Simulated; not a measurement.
The parent structure is ZrS2 in the CdI2 type structure (space group P-3m1, No. 164; a = 3.635 Å, c = 5.720 Å; layered, stacked along the Cartesian z axis). Axes: x lies along a and z along c of the hexagonal cell.

Computed with PBE-D3(BJ)/PAW, no spin-orbit coupling.

Before the change:

The pressure comes out as 0.00 GPa.

Now apply this change: the cell is compressed by 2.00 % along z with no lateral relaxation; the atoms relax in the strained cell.

Question: What happens to the pressure?

Answer: The pressure (mean of the normal stresses, compression positive) goes from zero to 0.51 GPa.

Question: How does this affect the hole mass?

Answer: The hole mass (at Γ) goes from 0.21 to 0.20 mₑ along z and from 19 to 3.0 mₑ across.

The levels and masses belong to the bands next to the band gap. Masses are band curvatures over ±0.01 Å⁻¹ around the edge. Whether these cells are dynamically stable was not tested.
